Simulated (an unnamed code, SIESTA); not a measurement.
An unnamed-code input for a relaxation of cell and atoms of GeTe (R3m, 2 atoms in the cell) (DFT, PBE, plane waves, PAW files):

Unnamed-code input:
```yaml
# GeTe
crystal:
  lattice:
    - [2.054281, 1.186039, 3.608390]
    - [-2.054281, 1.186039, 3.608390]
    - [0.000000, -2.372080, 3.608390]
  atoms:
    - { symbol: Ge, position: [0.992230, 0.992230, 0.992230] }
    - { symbol: Te, position: [0.528777, 0.528777, 0.528777] }
kpoints:
  mp_grid: { grid: [10, 10, 10] }
hamiltonian:
  xc: pbe
  pseudopotentials: { paw: { folder: ./paw }, kind: paw }
scf:
  occupations: { method: fixed }
relax:
  cell: {}
output:
  forces: true
  eigenvalues: true
  stress: true
```

Q: Translate this input to SIESTA.

A: This is the input that was run; spellings and numerical settings could be chosen otherwise.

```
# files in the folder: Ge.psml Te.psml (PseudoDojo PBE standard)
SystemName  GeTe
SystemLabel siesta

NumberOfAtoms                2
NumberOfSpecies              2
%block ChemicalSpeciesLabel
  1 32 Ge
  2 52 Te
%endblock ChemicalSpeciesLabel
LatticeConstant              1.0 Ang
%block LatticeVectors
     2.054281000    1.186039000    3.608390000
    -2.054281000    1.186039000    3.608390000
     0.000000000   -2.372080000    3.608390000
%endblock LatticeVectors
AtomicCoordinatesFormat      Fractional
%block AtomicCoordinatesAndAtomicSpecies
     0.992230000    0.992230000    0.992230000  1
     0.528777000    0.528777000    0.528777000  2
%endblock AtomicCoordinatesAndAtomicSpecies

XC.functional                GGA
XC.authors                   PBE
PAO.BasisSize                TZP
PAO.EnergyShift              0.01 Ry
MeshCutoff                   350 Ry
%block kgrid.MonkhorstPack
   10   0   0  0.0
    0  10   0  0.0
    0   0  10  0.0
%endblock kgrid.MonkhorstPack
OccupationFunction           FD
ElectronicTemperature        10 K

MaxSCFIterations             150
SCF.Mixer.Method             Pulay
SCF.Mixer.Weight             0.2
SCF.Mixer.History            8
SCF.DM.Tolerance             1.0E-04
Diag.ParallelOverK           true
MD.TypeOfRun                 CG
MD.Steps                     40
MD.MaxForceTol               0.02 eV/Ang
MD.VariableCell              true
MD.MaxStressTol              0.05 GPa
WriteForces                  true
```

Basis, cutoffs, solver keys and any potentials are the target program's own. This input uses DFT, GGA PBE, numerical atomic orbitals TZP, PseudoDojo PBE standard norm-conserving potentials (rewritten from UPF to PSML).

The starting cell comes from a database of computed structures (which also holds hypothetical and non-ambient phases and stackings), without a prior relaxation at this level. Its lattice was rescaled by a random factor within 2.5 % of one.
